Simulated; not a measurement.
## The (115) surface of silicon (in the relaxation 2 B–Si bonds formed), 2 pairs of surface atoms bonded, B on one of 6 surface atoms (three bonds, no cap there), H on every dangling bond elsewhere (bottom of the slab: built like the top, H on every dangling bond, free)

Method: PBE (plane waves to 420 eV, PAW).

Slab: 59 atoms, 15.2 Å thick at the start with caps and adatoms; k 4x3x1, smearing 0.025 eV, dipole-corrected; 8 atoms held, the rest relaxed; no symmetry held; no spin, no spin-orbit, no U. It is one candidate, not shown to be the stable structure of the face.

The gap of the slab on its k-mesh is 0.86 eV. The highest filled level below the top vacuum level is 4.97 eV, the energy released by relaxation comes out as 3.75 eV and the cost comes out as very roughly 19 core-minutes.
